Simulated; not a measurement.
# Response to strain in Fe

Base system: Fe in the hcp (Mg type) structure (space group P6_3/mmc, No. 194; a = 2.430 Å, c = 3.844 Å; not spin-polarised; a cell from a computed database, its experimental status unchecked; relaxed with 0.1 eV smearing). Axes: x lies along a and z along c of the hexagonal cell.

Strains are applied to the cell and any free atomic positions relax; under biaxial strain the out-of-plane vector relaxes too; under stress the whole cell relaxes.

Method: PBEsol, no spin-orbit coupling.

Notes on the quantities. pressure: mean of the normal stresses, compression positive.

```json
[
 {"change": "base", "shortest interatomic distance": "2.379 Å", "pressure": "0.0 GPa", "space group": "P6_3/mmc (No. 194)"},
 {"change": "biaxial strain −2.28 %, plane normal [001], relaxed out of plane", "shortest interatomic distance": "2.374 Å", "pressure": "12.4 GPa", "space group": "P6_3/mmc (No. 194)"},
 {"change": "biaxial strain +3.56 %, plane normal [001], relaxed out of plane", "shortest interatomic distance": "2.382 Å", "pressure": "-13.8 GPa", "space group": "P6_3/mmc (No. 194)"},
 {"change": "biaxial strain +3.74 %, plane normal [001], relaxed out of plane", "shortest interatomic distance": "2.383 Å", "pressure": "-14.3 GPa", "space group": "P6_3/mmc (No. 194)"},
 {"change": "isotropic strain +5.75 %", "shortest interatomic distance": "2.516 Å", "pressure": "-36.6 GPa", "space group": "P6_3/mmc (No. 194)"},
 {"change": "uniaxial strain ε_xx = −5.62 %", "shortest interatomic distance": "2.293 Å", "pressure": "22.1 GPa", "space group": "Cmcm (No. 63)"},
 {"change": "uniaxial stress, 5 GPa compression along x", "shortest interatomic distance": "2.378 Å", "pressure": "–", "space group": "Cmcm (No. 63)"}
]
```

Beyond what the load breaks, stability against distortions was not tested. Starting moments died away, wholly or in part, for the base; another magnetic solution may exist. The final runs are not spin-polarised. Fe has a high density of states at the Fermi level and may be magnetic at this level. This is not the structure that Fe has at room temperature and ambient pressure.
